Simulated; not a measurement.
## Cubic perovskite SrHfO3 (cubic high-temperature phase)

All values below come from PBEsol (plane waves, PAW).

Numerical settings: plane-wave cutoff 520 eV, 8×8×8 k mesh, Fermi–Dirac smearing 0.01 eV, scalar-relativistic PAW data made under PBE.

Cell (measured lattice):

HfSrO$_{3}$ is taken in the cubic space group Pm-3m (No. 221), the cubic perovskite structure, Pearson symbol cP5. Cell: a = b = c = 4.1138 Å, α = β = γ = 90.00°. O on 3d is surrounded by 2 Hf at 2.057 Å and 4 Sr at 2.909 Å (octahedral). Sr on 1b is surrounded by 12 O at 2.909 Å (cuboctahedral). Hf on 1a is coordinated by 6 O at 2.057 Å (octahedral). (Neighbours: up to the widest gap in distance over summed covalent radii, below 1.35, at either atom; cation-cation and far metal-metal contacts left out.)

| Quantity | Value |
|---|---|
| band gap | 3.71 eV |
| smallest direct gap on the k points sampled | 3.90 eV |

Note: held by symmetry at 0 K, a high-temperature phase can be a saddle point; cell and atoms aren't relaxed at this level (pressure -1.0 GPa).

Spin–orbit coupling is not included.

Static lattice: no zero-point or thermal effects.
